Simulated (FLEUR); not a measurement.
## How far to go with the basis cutoff: CuZn (P4mm, 2 atoms in the cell)

```xyz
2
Lattice="2.9411 0.0000 0.0000 0.0000 2.9411 0.0000 0.0000 0.0000 2.9411" Properties=species:S:1:pos:R:3 pbc="T T T"
Zn     1.4706     1.4706     1.5206
Cu     0.0000     0.0000     0.0000
```

Method of the run: PBE, all-electron FLAPW (FLEUR), scalar-relativistic valence run with FLEUR.

Base settings: Kmax = 4.5 1/bohr; GmaxXC = 22.5 1/bohr; xcFunctional = pbe; jspins = 1; l_soc = F; mode = hist; fermiSmearingEnergy = 0.00367493 Htr; mesh (inpgen div1-3) = 4 4 4; inpgen gamma flag = true; Gmax = 22.5 1/bohr.

Moved along: Gmax, GmaxXC.

The second cell is the first with its lattice scaled by 0.98.

The mesh stays at the base's, so the ladder's end is converged at best in this setting alone.

Only quantities that move along the ladder and can be compared are tabulated.

Core times come from one kind of shared machine, to one figure; runs under 30 s give none.

The starting cell has typed, rounded lattice constants, without a prior relaxation at this level. Its lattice was rescaled by up to half a per cent. One atom was moved a little off its site on purpose. Spin polarisation is off. Values depend on the basis (sphere radii, cutoffs, local orbitals), which need not be converged.

| Kmax | free energy less the last step's (meV/atom) | energy of the compressed cell less the first (meV/atom) | largest difference of a force vector from the last step's (eV/Å) | core time / last (rough) |
|---|---|---|---|---|
| 2.66 1/bohr | 2307.42 | -112.17 | 0.021 | – |
| 2.85 1/bohr | 1276.79 | 129.87 | 0.036 | – |
| 3.02 1/bohr | 790.14 | 27.62 | 0.007 | – |
| 3.18 1/bohr | 475.03 | 35.81 | 0.009 | – |
| 3.34 1/bohr | 289.32 | 8.12 | 0.004 | – |
| 3.49 1/bohr | 181.65 | 22.63 | 0.001 | – |
| 3.76 1/bohr | 74.67 | 28.17 | 0.002 | – |
| 4.02 1/bohr | 30.12 | 27.62 | 0.001 | – |
| 4.27 1/bohr | 12.86 | 29.17 | 0.002 | 0.3 |
| 4.5 1/bohr | 5.98 | 29.78 | 0.001 | 0.3 |
| 4.72 1/bohr | 2.87 | 30.05 | 0.000 | 0.4 |
| 4.93 1/bohr | 1.54 | 30.02 | 0.000 | 0.5 |
| 5.23 1/bohr | 0.59 | 30.05 | 0.000 | 0.8 |
| 5.51 1/bohr | 0.29 | 29.90 | 0.000 | 0.6 |
| 5.95 1/bohr | 0.00 | 29.72 | 0.000 | 1 |

Coarsest Kmax that holds the forces within 0.02 eV/Å of the last step, with all finer ones: 3.02 1/bohr; the step before is off by 0.036 eV/Å.

Coarsest Kmax that holds the energy of the compressed cell less the first within 1 meV/atom of the last step, with all finer ones: 4.27 1/bohr, at about 0.3 of the last step's time; the step before is off by 2.1 meV/atom.

Coarsest Kmax that holds the free energy within 5 meV/atom of the last step, with all finer ones: 4.72 1/bohr, at about 0.4 of the last step's time; the step before is off by 6.0 meV/atom.

The energy difference between the two cells stays within 1 meV/atom of the last step's from 4.27 1/bohr on, the total only from 5.23 1/bohr on: much of the error is common to both cells and cancels.
